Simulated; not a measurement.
**Alloy series in SiC**

Consider SiC in the wurtzite structure (space group P6_3mc, No. 186).

```yaml
crystal:
  lattice:
    - [3.07590, 0.00000, 0.00000]
    - [-1.53795, 2.66381, 0.00000]
    - [0.00000, 0.00000, 5.04769]
  atoms:
    - { symbol: Si, position: [0.66667, 0.33333, 0.00051] }
    - { symbol: Si, position: [0.33333, 0.66667, 0.50051] }
    - { symbol: C, position: [0.66667, 0.33333, 0.62469] }
    - { symbol: C, position: [0.33333, 0.66667, 0.12469] }
```

The other end (x = 1) is PtC in the wurtzite structure (space group P6_3mc, No. 186; a hypothetical phase, not in the database extracts checked): 12.72 Å³/atom, gap zero; this end may not be an ambient phase.

Pt replaces a fraction x of Si; each row is one arrangement (x, atoms in the cell, starting space group or random), fully relaxed.

Levels (PAW): PBEsol (420 eV, scalar-relativistic without spin-orbit coupling); r2SCAN (500 eV, no spin-orbit coupling).

Pressures by level, all at the geometries relaxed with PBEsol:

```tsv
case	PBEsol	r2SCAN
base	0.0 GPa	-0.1 GPa
x(Pt) = 0.25, 8 atoms, P3m1	0.0 GPa	1.2 GPa
x(Pt) = 0.5, 8 atoms, Pmn2_1	0.0 GPa	2.4 GPa
x(Pt) = 0.5, 4 atoms, P3m1	0.0 GPa	2.3 GPa
x(Pt) = 0.5, 8 atoms, P3m1	0.0 GPa	2.3 GPa
```

Single points use the geometry relaxed with PBEsol. Their cutoffs differ, which shifts pressures a little. Each cell is one ordered arrangement of few atoms, which overstates ordering effects compared with a random alloy. No phonon test of stability was made. The final runs are not spin-polarised. PtSi3C4 has a high density of states at the Fermi level and may be magnetic at this level.
